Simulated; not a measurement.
Take Ti in the hcp (Mg type) structure (space group P6_3/mmc, No. 194; a = 2.9398 Å, c = 4.6540 Å; relaxed with 0.1 eV smearing) as the base. Axes: x lies along a and z along c of the hexagonal cell.

All numbers come from Kohn–Sham DFT with the PBE functional, run with PAW and 420 eV plane waves, without spin-orbit coupling.

One change was made to it. Results:

```tsv
quantity	base	after
energy relative to the base (free energy F)	0 meV/atom	+19 meV/atom
pressure	0.0 GPa	-4.5 GPa
```

### Question
Which change produced these results?
A. uniaxial strain ε_yy = −1.14 %
B. biaxial strain −1.05 %, plane normal [001]
C. uniaxial strain ε_zz = +4.51 %
D. 2 GPa uniaxial compression along x

### Answer
C, uniaxial strain ε_zz = +4.51 %. For comparison, the energy relative to the base in the other runs: uniaxial strain ε_yy = −1.14 % gives +1.2 meV/atom; 2 GPa uniaxial compression along x gives +1.9 meV/atom.

Relaxations keep the symmetry that start and load share; stability was not tested. So far from ambient conditions the real material may have changed phase. Run without spin polarisation: Ti.
